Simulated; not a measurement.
```xyz
4
Lattice="3.8516 0.0000 0.0000 0.0000 3.8516 0.0000 0.0000 0.0000 3.8516" Properties=species:S:1:pos:R:3 pbc="T T T"
Nb     0.0000     0.0000     0.0000
Ru     0.0000     1.9258     1.9258
Ru     1.9258     0.0000     1.9258
Ru     1.9258     1.9258     0.0000
```

All values below come from PBEsol, DFPT electron-phonon coupling, linearised Boltzmann equation (plane waves, PAW, scalar-relativistic). How the cell was made: relaxed with this functional, without spin-orbit coupling.

Question: Predict λ, the logarithmic mean phonon energy and the superconducting Tc for μ* = 0.10 referred to 19.2 meV.

Answer: λ = 0.77, ħω_log = 18.0 meV, Tc 9.6 K from the anisotropic Eliashberg equations. μ* is a chosen number, and Tc is 11.0 K at 0.08 and 5.7 K at 0.16.

A metal at this level (no band gap). The phonons are harmonic. Spin-orbit coupling is left out. Spin fluctuations, which work against superconductivity with these elements, are left out. For metals of groups 4 to 10, Tc at these values of μ* can lie well above the measured one. Halving the electron mesh (24x24x24) moves the coupling by up to 3 %, Tc by up to 4 %. Smearing 0.20 eV; phonons on a 4x4x4 q mesh, which this run doesn't test.

Computed structure, not matched to a measured one here, so possibly hypothetical: NbRu3 (Pm-3m).
